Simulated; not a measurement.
Structures of equal composition on the (110) surface of bcc Mo: a layer of In in place of the second plane; a layer of In in place of the third plane. The slabs share one bottom face, and each structure is named by its start. These are constructed structures in small cells; real faces may alloy, dewet or reconstruct in larger ones, and not all known structures of the face are among them. Slabs of about 11 Å, Fermi-Dirac smearing of 0.1 eV. Bottom of the slabs: a bare face, its two planes held. Relaxed from the named starts with such symmetry as they have, on meshes of like density; energies extrapolated to zero smearing; spin only where a row says so; no spin-orbit coupling, no U. Brackets mark spin-polarised runs, whose order is one that fits the cell.

Level of theory: PBE (plane waves to 420 eV, PAW).

Problem. Order them by energy per 1x1 cell (lowest first) at the level PBE.

Solution. a layer of In in place of the third plane (0.000 eV), a layer of In in place of the second plane (0.255 eV)
